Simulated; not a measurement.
What biaxial strain −1.00 %, plane normal [001], relaxed out of plane does to K2Te

The parent structure is K2Te in the anti-fluorite structure (space group Fm-3m, No. 225; a = 8.091 Å). Axes: x, y, z lie along the cube axes.

Now apply this change: biaxial strain −1.00 %, plane normal [001], relaxed out of plane (Cartesian); in-plane vectors clamped, the third vector and the atoms free.

Calculations: PBEsol (plane waves to 420 eV, PAW, scalar-relativistic without spin-orbit coupling). k-mesh 7×7×7 (Γ-centred); smearing 0.05 eV (Fermi–Dirac).

| quantity | base | changed | shift |
|---|---|---|---|
| volume per atom | 44.14 Å³ | 43.61 Å³ | -0.53 Å³ |
| space group | Fm-3m (No. 225) | I4/mmm (No. 139) | – |
| shortest interatomic distance | 3.503 Å | 3.490 Å | -0.0137 Å |
| energy relative to the base (free energy F) | 0 meV/atom | +0.7 meV/atom | +0.7 meV/atom |
| band gap | 2.16 eV | 2.17 eV | +0.01 eV |
| gap character | indirect, on the line K–Γ → Γ | indirect, on the line S₀–Γ → Γ | – |
| smallest direct gap | 2.23 eV | 2.25 eV | +0.02 eV |
| electron mass | 0.29 mₑ (at Γ) | 0.29 mₑ (at Γ) | – |
| valley order (the lowest conduction-band minima on the path, energy above the VBM, named in the base's zone) | Γ 2.16 eV; X along ⟨100⟩ 3.07 eV | Γ 2.17 eV; X along [001] 3.04 eV; X along [100] 3.06 eV | – |
| out-of-plane strain | – | +0.82 % | – |
| ratio −ε⊥/ε∥ | – | 0.82 | – |
| mean in-plane stress (compression positive) | – | +0.3 GPa | – |

Cost of the whole job for the changed cell (relaxation, final SCF and bands): roughly 23 core-seconds.

Spin-orbit coupling, missing from the scalar runs, can matter with Te. Effective masses come from finite differences of ±0.01 Å⁻¹. Stability against distortions was not tested. k-point labels follow each cell's own Brillouin zone.

The program is a code for electronic structure.
